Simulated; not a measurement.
The reference is BN in the wurtzite structure (space group P6_3mc, No. 186; a = 2.555 Å, c = 4.225 Å). Axes: x lies along a and z along c of the hexagonal cell.

The values are results of PBE (plane waves to 420 eV, PAW, no spin-orbit coupling), not measurements.

Base values:

```
Quantity                                      Value
-----------------------------  --------------------
Band gap                                    5.23 eV
Valence-band top at Γ          0.00, 0.00, -0.26 eV
Shortest interatomic distance               1.567 Å
```

One thing is altered: tensile biaxial strain of 1.80 % in the plane normal to [001], as in epitaxy on a mismatched substrate; the out-of-plane cell vector and the atoms relax.

### Question
Predict the new band gap, valence-band top at Γ, shortest interatomic distance, out-of-plane strain and in-plane stress.

### Answer
The band gap grows by 0.12 eV to 5.35 eV; the valence-band top at Γ (three highest levels, from the VBM) changes from 0.00, 0.00, -0.26 eV to 0.00, 0.00, -0.19 eV; the shortest interatomic distance increases by 0.013 Å, from 1.567 Å to 1.580 Å; the out-of-plane strain amounts to -0.20 %; the mean in-plane stress (compression positive) amounts to -17.3 GPa.

Stability against distortions was not tested.

The program is a quantum-chemistry and plane-wave code.
